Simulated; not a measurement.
MgGeN2 (Pna2₁, No. 33, 16 atoms in the cell; start mp-7798) was calculated with r²SCAN+rVV10 (PAW).

Run with plane-wave cutoff 560 eV, 6×6×8 k mesh (along the axes of the cell as run), Fermi–Dirac smearing 0.01 eV, scalar-relativistic PAW data made under PBE.

Cell (relaxed at this level):

```yaml
crystal:
  lattice:
    - [5.48726, 0.00000, 0.00000]
    - [0.00000, 6.59814, 0.00000]
    - [0.00000, 0.00000, 5.16136]
  atoms:
    - { symbol: Mg, position: [0.58466, 0.87667, 0.99969] }
    - { symbol: Mg, position: [0.41534, 0.12333, 0.49969] }
    - { symbol: Mg, position: [0.91534, 0.37667, 0.49969] }
    - { symbol: Mg, position: [0.08466, 0.62333, 0.99969] }
    - { symbol: Ge, position: [0.07371, 0.12585, 0.00749] }
    - { symbol: Ge, position: [0.92629, 0.87415, 0.50749] }
    - { symbol: Ge, position: [0.42629, 0.62585, 0.50749] }
    - { symbol: Ge, position: [0.57371, 0.37415, 0.00749] }
    - { symbol: N, position: [0.60030, 0.85616, 0.40557] }
    - { symbol: N, position: [0.39970, 0.14384, 0.90557] }
    - { symbol: N, position: [0.89970, 0.35616, 0.90557] }
    - { symbol: N, position: [0.10030, 0.64384, 0.40557] }
    - { symbol: N, position: [0.55990, 0.39332, 0.36725] }
    - { symbol: N, position: [0.44010, 0.60668, 0.86725] }
    - { symbol: N, position: [0.94010, 0.89332, 0.86725] }
    - { symbol: N, position: [0.05990, 0.10668, 0.36725] }
```

Task: Estimate the band gap that the calculation returns.

Result: 
- band gap: 3.34 eV (direct)

Spin–orbit coupling is not included.

The computed numbers hold no vibrational or temperature effects.

The result took around 8 core-minutes (rough).

A start named mp-… is a Materials Project structure, which need not be a measured phase.
